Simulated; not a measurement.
Functionals compared on H on the 1x1 (101) surface of anatase TiO2 (cut with top plane O), one in a 2x1 cell, started at the site 'top O #2', in the program (plane waves, PAW). The structure was relaxed with PBE; the other rows are single points on it, each with its references at the same level. Cutoff 420 eV (500 eV for r2SCAN). The points keep PBE's geometry, so the relaxation of a polaron and the settling of charge on one site are left out.

Slab: 37 atoms, 9.4 Å thick at the start under the adsorbate (thin: gaps and levels are the slab's own); k 3x4x1, smearing 0.01 eV, dipole-corrected; 14 atoms held, the rest relaxed; no symmetry held; spin-polarised, ending with about 0.5 μB a cell, a value that depends on the mesh; orders that need a larger cell were not tried, no spin-orbit, no U, no dispersion correction. The slab shows no gap on its mesh. These notes are the PBE run's. r2SCAN: The program's check for a lower electronic state was not made. Adsorption energies are against ½ H2(g). A negative adsorption energy means that the adsorbate is more stable on the surface than in its reference.

```tsv
functional	adsorption energy (eV)
PBE	0.77
RPBE	?
r2SCAN	0.87
```

Some entries are withheld; supply them.


- RPBE, adsorption energy (eV): 0.88

The program is a code for electronic structure.
